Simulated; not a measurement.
## A computed series for HfO2: response to strain

Base system: HfO2 (space group P2_1/c, No. 14).

```yaml
crystal:
  lattice:
    - [5.16120, 0.00000, 0.00000]
    - [0.00000, 5.21182, 0.00000]
    - [-0.89809, 0.00000, 5.27640]
  atoms:
    - { symbol: Hf, position: [0.27574, 0.04289, 0.20837] }
    - { symbol: Hf, position: [0.72426, 0.54289, 0.29163] }
    - { symbol: Hf, position: [0.72426, 0.95711, 0.79163] }
    - { symbol: Hf, position: [0.27574, 0.45711, 0.70837] }
    - { symbol: O, position: [0.06715, 0.32865, 0.34844] }
    - { symbol: O, position: [0.93285, 0.82865, 0.15156] }
    - { symbol: O, position: [0.93285, 0.67135, 0.65156] }
    - { symbol: O, position: [0.06715, 0.17135, 0.84844] }
    - { symbol: O, position: [0.44917, 0.75721, 0.47664] }
    - { symbol: O, position: [0.55083, 0.25721, 0.02336] }
    - { symbol: O, position: [0.55083, 0.24279, 0.52336] }
    - { symbol: O, position: [0.44917, 0.74279, 0.97664] }
```

Cartesian axes are those of the cell as printed.

Strains are applied to the cell and any free atomic positions relax; under biaxial strain the out-of-plane vector relaxes too; under stress the whole cell relaxes.

Levels (PAW): PBE (420 eV, no spin-orbit coupling); r2SCAN (500 eV, no spin-orbit coupling).

The base cell above is that of PBE; each level relaxes its own structures.

Notes on the quantities. energy relative to the base: free energy F.

```csv
case,"energy relative to the base, PBE","energy relative to the base, r2SCAN"
"biaxial strain −2.65 %, plane normal [001], relaxed out of plane",+21 meV/atom,+22 meV/atom
"biaxial strain −0.47 %, plane normal [001], relaxed out of plane",+0.7 meV/atom,+0.7 meV/atom
isotropic strain −2.89 %,+58 meV/atom,+59 meV/atom
isotropic strain −0.52 %,+1.9 meV/atom,+1.9 meV/atom
isotropic strain +0.84 %,+4.6 meV/atom,+4.9 meV/atom
uniaxial strain ε_yy = +2.53 %,+8.6 meV/atom,+9.5 meV/atom
"uniaxial stress, 5 GPa tension along z",+4.2 meV/atom,+3.9 meV/atom
"strain tensor (xx, yy, zz, yz, xz, xy) = (+0.90, −0.18, −0.62, −0.21, +1.41, −0.01) %",+4.4 meV/atom,+4.6 meV/atom
```

The two levels differ by at most about 1.5 meV/atom. They put the cases in the same order.

Stability under load was not tested beyond the relaxation.
